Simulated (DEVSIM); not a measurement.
**GaP p-i-n diode**

System: GaP p-i-n diode, at 350 K.

```csv
layer (left to right),material,thickness (μm),Nd (cm⁻³),Na (cm⁻³),τn (s),τp (s)
1,GaP,0.130,-,3.2e17,3.3e-8,1.1e-6
2,GaP,0.810,4.1e13,-,1.1e-6,1.1e-6
3,GaP,0.790,1.5e18,-,1.1e-6,1.1e-6
```

Left contact: ohmic. Right contact: ohmic. Voltage is applied to the left contact. Recombination: SRH at mid-gap. Mobility is μmin + (μ − μmin)/(1 + (N/Nref)^α).

This is a model device: material constants are rounded textbook-type values typed into the input, and sizes, dopings and lifetimes were drawn at random. Values at 300 K; Nc and Nv go as T^1.5, mobilities as T to minus their exponent, the gap by Varshni's rule with the affinity fixed.

```csv
parameter,GaP
gap (eV),2.26
affinity (eV),3.8
permittivity,11.1
Nc (cm⁻³),1.8e19
Nv (cm⁻³),1.9e19
μn (cm²/Vs),250
μp (cm²/Vs),150
"μn,min",10
"μp,min",10
"Nref,n",4.4e18
"Nref,p",1e18
αn,0.8
αp,0.85
T exponent of μn,1.6
T exponent of μp,1.98
Varshni α (eV/K),0.00058
Varshni β (K),372
```

DEVSIM, 1D drift-diffusion, Boltzmann statistics, complete ionisation; no tunnelling, impact ionisation, image-force lowering or self-heating.

Potential step across the device at zero bias: 2.027 V
Dark forward voltage at 1 A/cm²: 1.681 V
Dark forward voltage at 100 A/cm²: 1.830 V

Dark forward current:

```json
[
 {"V (V)": "0.25", "J (A/cm²)": "3.8e-14"},
 {"V (V)": "0.50", "J (A/cm²)": "2.9e-12"},
 {"V (V)": "0.70", "J (A/cm²)": "9.3e-11"},
 {"V (V)": "0.75", "J (A/cm²)": "2.2e-10"},
 {"V (V)": "0.80", "J (A/cm²)": "5.4e-10"},
 {"V (V)": "0.85", "J (A/cm²)": "1.3e-9"},
 {"V (V)": "0.90", "J (A/cm²)": "3.1e-9"},
 {"V (V)": "0.95", "J (A/cm²)": "7.7e-9"},
 {"V (V)": "1.00", "J (A/cm²)": "1.9e-8"},
 {"V (V)": "1.05", "J (A/cm²)": "4.7e-8"},
 {"V (V)": "1.10", "J (A/cm²)": "1.2e-7"},
 {"V (V)": "1.15", "J (A/cm²)": "3.1e-7"},
 {"V (V)": "1.20", "J (A/cm²)": "8.4e-7"},
 {"V (V)": "1.25", "J (A/cm²)": "2.5e-6"},
 {"V (V)": "1.35", "J (A/cm²)": "3.0e-5"},
 {"V (V)": "1.40", "J (A/cm²)": "0.00013"},
 {"V (V)": "1.45", "J (A/cm²)": "0.00058"},
 {"V (V)": "1.50", "J (A/cm²)": "0.0028"},
 {"V (V)": "1.55", "J (A/cm²)": "0.014"},
 {"V (V)": "1.60", "J (A/cm²)": "0.072"},
 {"V (V)": "1.65", "J (A/cm²)": "0.37"},
 {"V (V)": "1.70", "J (A/cm²)": "1.9"},
 {"V (V)": "1.75", "J (A/cm²)": "9.2"},
 {"V (V)": "1.80", "J (A/cm²)": "43"},
 {"V (V)": "1.85", "J (A/cm²)": "180"},
 {"V (V)": "1.90", "J (A/cm²)": "640"},
 {"V (V)": "1.95", "J (A/cm²)": "1900"},
 {"V (V)": "2.00", "J (A/cm²)": "4900"}
]
```

Small-signal capacitance in reverse bias (quasi-static):

| V (V) | C (nF/cm²) |
|---|---|
| -0.1 | 12.5 |
| -0.25 | 12.4 |
| -0.5 | 12.3 |
| -0.75 | 12.3 |
| -1 | 12.2 |
| -1.5 | 12.1 |
| -2 | 12.1 |
| -2.5 | 12.0 |
| -3.25 | 12.0 |
| -4 | 11.9 |
| -5 | 11.9 |
